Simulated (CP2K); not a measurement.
## A self-consistent single point of BiIO (P4/nmm, 6 atoms in the cell) with CP2K

Computed with PBEsol, GPW, DZVP-MOLOPT-SR-GTH basis, GTH-PBE potentials (GTH_POTENTIALS) (CP2K).

Input:

```
&GLOBAL
  PROJECT scf
  RUN_TYPE ENERGY_FORCE
  PRINT_LEVEL LOW
&END GLOBAL
&FORCE_EVAL
  METHOD Quickstep
  STRESS_TENSOR ANALYTICAL
  &DFT
    BASIS_SET_FILE_NAME BASIS_MOLOPT
    POTENTIAL_FILE_NAME GTH_POTENTIALS
    &QS
      METHOD GPW
      EPS_DEFAULT 1E-11
    &END QS
    &MGRID
      CUTOFF 450
      REL_CUTOFF 40
      NGRIDS 4
    &END MGRID
    &SCF
      SCF_GUESS ATOMIC
      EPS_SCF 1E-7
      MAX_SCF 100
      ADDED_MOS 7
      &DIAGONALIZATION
        ALGORITHM STANDARD
      &END DIAGONALIZATION
      &MIXING
        METHOD BROYDEN_MIXING
        ALPHA 0.2
        NBUFFER 10
      &END MIXING
    &END SCF
    &KPOINTS
      SCHEME MONKHORST-PACK 5 5 3
    &END KPOINTS
    &XC
      &XC_FUNCTIONAL
        &PBE
          PARAMETRIZATION PBESOL
        &END PBE
      &END XC_FUNCTIONAL
    &END XC
    &PRINT
      &MO
        EIGENVALUES T
        OCCUPATION_NUMBERS T
        NDIGITS 8
        FILENAME mo
        &EACH
          QS_SCF 0
        &END EACH
        ADD_LAST NUMERIC
      &END MO
      &MULLIKEN OFF
      &END MULLIKEN
    &END PRINT
  &END DFT
  &SUBSYS
    &CELL
      ABC 4.07788700 4.07788700 9.78154900
      ALPHA_BETA_GAMMA 90.00000000 90.00000000 90.00000000
      PERIODIC XYZ
    &END CELL
    &COORD
      Bi       0.00000000     2.03894350     8.54212893
      Bi       2.03894350     0.00000000     1.23942007
      I        2.03894350     0.00000000     6.65624628
      I        0.00000000     2.03894350     3.12530272
      O        0.00000000     0.00000000     0.00000000
      O        2.03894350     2.03894350     0.00000000
    &END COORD
    &KIND Bi
      BASIS_SET DZVP-MOLOPT-SR-GTH
      POTENTIAL GTH-PBE-q5
    &END KIND
    &KIND I
      BASIS_SET DZVP-MOLOPT-SR-GTH
      POTENTIAL GTH-PBE-q7
    &END KIND
    &KIND O
      BASIS_SET DZVP-MOLOPT-SR-GTH
      POTENTIAL GTH-PBE-q6
    &END KIND
  &END SUBSYS
  &PRINT
    &FORCES ON
    &END FORCES
    &STRESS_TENSOR ON
    &END STRESS_TENSOR
  &END PRINT
&END FORCE_EVAL
```

The program printed (abridged):

```
 GLOBAL| Method name                                                        CP2K
 GLOBAL| Project name                                                        scf
 GLOBAL| Run type                                                   ENERGY_FORCE

 TOTAL NUMBERS AND MAXIMUM NUMBERS

  Total number of            - Atomic kinds:                                   3
                             - Atoms:                                          6
                             - Shell sets:                                     6
                             - Shells:                                        30
                             - Primitive Cartesian functions:                 30
                             - Cartesian basis functions:                     84
                             - Spherical basis functions:                     78

  Maximum angular momentum of- Orbital basis functions:                        2
                             - Local part of the GTH pseudopotential:          2
                             - Non-local part of the GTH pseudopotential:      4

 SCF PARAMETERS         Density guess:                                    ATOMIC
                        max_scf:                                             100
                        max_diis:                                              4
                        eps_scf:                                        1.00E-07
                        eps_diis:                                       1.00E-01
                        eps_eigval:                                     1.00E-05
                        level_shift [a.u.]:                             0.000000
                        added MOs                                         7    0
                        Mixing method:                            BROYDEN_MIXING
                                                charge density mixing in g-space
                        No outer SCF

 Extrapolation method: initial_guess

 Number of electrons:                                                         36
 Number of occupied orbitals:                                                 18
 Number of molecular orbitals:                                                25

 Number of orbital functions:                                                 78
 Number of independent orbital functions:                                     78

 SCF WAVEFUNCTION OPTIMIZATION

  Step     Update method      Time    Convergence         Total energy    Change
     1 NoMix/Diag. 0.20E+00      -     0.73812613       -65.9581576935 -6.60E+01
     2 Broy./Diag. 0.20E+00      -     0.24242578       -62.3900192404  3.57E+00
     3 Broy./Diag. 0.20E+00      -     0.13935654       -65.2949885950 -2.90E+00
     4 Broy./Diag. 0.20E+00      -     0.06625271       -66.2659403898 -9.71E-01
     5 Broy./Diag. 0.20E+00      -     0.03970785       -65.7092213007  5.57E-01
     6 Broy./Diag. 0.20E+00      -     0.00896483       -65.9758760902 -2.67E-01
     7 Broy./Diag. 0.20E+00      -     0.00909682       -65.8912578462  8.46E-02
   [... 4 lines left out ...]
    12 Broy./Diag. 0.20E+00      -     0.00000992       -65.9442879489  4.42E-05
    13 Broy./Diag. 0.20E+00      -     0.00002255       -65.9442371275  5.08E-05
    14 Broy./Diag. 0.20E+00      -     0.00000238       -65.9443729119 -1.36E-04
    15 Broy./Diag. 0.20E+00      -     0.00000346       -65.9443779808 -5.07E-06
    16 Broy./Diag. 0.20E+00      -     0.00000005       -65.9443777836  1.97E-07

  *** SCF run converged in    16 steps ***

  Electronic density on regular grids:        -35.9999999997        0.0000000003
  Core density on regular grids:               35.9999999993       -0.0000000007
  Total charge density on r-space grids:       -0.0000000004
  Total charge density g-space grids:          -0.0000000004

  Overlap energy of the core charge distribution:               0.00000000025838
  Self energy of the core charge distribution:               -155.73262187329240
  Core Hamiltonian energy:                                     37.61964481460737
  Hartree energy:                                              66.18214824153829
  Exchange-correlation energy:                                -14.01354896669695

  Total energy:                                               -65.94437778358532

 ENERGY| Total FORCE_EVAL ( QS ) energy [hartree]            -65.944377678531254

 FORCES| Atomic forces [hartree/bohr]
 FORCES|   Atom     x               y               z               |f|
 FORCES|      1 -1.99154407E-13 -2.00557262E-13 -2.10148383E-03   2.10148383E-03
 FORCES|      2 -2.23861620E-14 -2.12830422E-14  2.10147626E-03   2.10147626E-03
 FORCES|      3 -2.25445580E-13 -2.24709065E-13  2.83506491E-03   2.83506491E-03
 FORCES|      4 -1.94076386E-13 -1.96366030E-13 -2.83505995E-03   2.83505995E-03
 FORCES|      5  2.39438966E-11  2.80848726E-11  1.32954873E-08   1.32955385E-08
 FORCES|      6  2.80756348E-11  2.39313119E-11 -6.13189493E-09   6.13200590E-09
 FORCES| Sum     5.13784689E-11  5.13732691E-11  4.55698180E-09
 FORCES| Total atomic force                                       4.55756098E-09

 STRESS| Analytical stress tensor [bar]
 STRESS|                        x                   y                   z
 STRESS|      x       -1.74095901053E+04   6.97111696505E-06   5.95954853861E-06
 STRESS|      y        6.97111696505E-06  -1.74095886751E+04   5.96013528616E-06
 STRESS|      z        5.95954853861E-06   5.96013528616E-06  -1.21361548015E+04
 STRESS| 1/3 Trace                                            -1.56517778606E+04
```

The run converged in 16 iterations.

The starting cell comes from a database of computed structures (which also holds hypothetical and non-ambient phases and stackings), without a prior relaxation at this level. Its lattice was rescaled by a random factor within 2.5 % of one. Values carry the incompleteness of an atom-centred basis. The potentials were made for another functional than the one used.
